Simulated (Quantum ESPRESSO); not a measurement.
Predicting one run from its neighbours: the energy against the cutoff, TiAl (P4mm, 2 atoms in the cell)

```
CELL_PARAMETERS angstrom
      2.84415     0.00000     0.00000
      0.00000     2.84415     0.00000
      0.00000     0.00000     4.09035
ATOMIC_POSITIONS crystal
  Ti 0.00000 0.00000 0.01222
  Al 0.50000 0.50000 0.50000
```

Method of the run: PBE, PseudoDojo standard norm-conserving (PBE) pseudopotentials (plane waves; Quantum ESPRESSO 7.5).

Base settings: ecutwfc = 85 Ry; occupations = smearing; smearing = gauss; degauss = 0.0073499 Ry; potentials = {Ti: Ti.upf, Al: Al.upf}; K_POINTS = automatic 5 5 3 0 0 0; conv_thr = 1e-09 Ry; mixing_beta = 0.4.

The last step of the ladder, which sets the zero, is ecutwfc = 204 Ry.

The starting cell has typed, rounded lattice constants, without a prior relaxation at this level. Its lattice was rescaled by up to half a per cent. One atom was moved a little off its site on purpose. Spin polarisation is off. Without a gap this mesh is coarse (it stands for a supercell whose shortest vector is 12 Å).

An empirical form for the window shown: the miss falls exponentially with the largest wave vector, which goes as √cutoff: ln(ΔF) = a + b·√cutoff.

| ecutwfc | √cutoff (√Ry) | F less the last step's (meV/atom) | ln of it |
|---|---|---|---|
| 42 Ry | 6.481 | 996.29 | 6.904 |
| 47 Ry | 6.856 | ? | ? |
| 51 Ry | 7.141 | 260.40 | 5.562 |
| 59 Ry | 7.681 | 57.00 | 4.043 |
| 68 Ry | 8.246 | 8.18 | 2.102 |

**Question.** Fit the line to the 4 rows given and predict the withheld one.

**Answer.** Means: x̄ = 7.3872, ȳ = 4.6528. Σ(x − x̄)(y − ȳ) = -4.634 and Σ(x − x̄)² = 1.706, so b = -2.717 and a = ȳ − b·x̄ = 24.724; ΔF halves for each 0.26 in √cutoff. The largest residual of the fitted rows is 0.24. At x = 6.856 the line gives 6.096, that is 444 meV/atom. The run gave 487.46 meV/atom, a miss of 43.46 meV/atom (9 %). The table is a window of a longer ladder. The rows were chosen because the form fits them, the withheld one included, so this shows the method and is no test of the form.

Left out of this page: 10 runs of the series outside the window shown, repeating another row's setting, or not comparable.
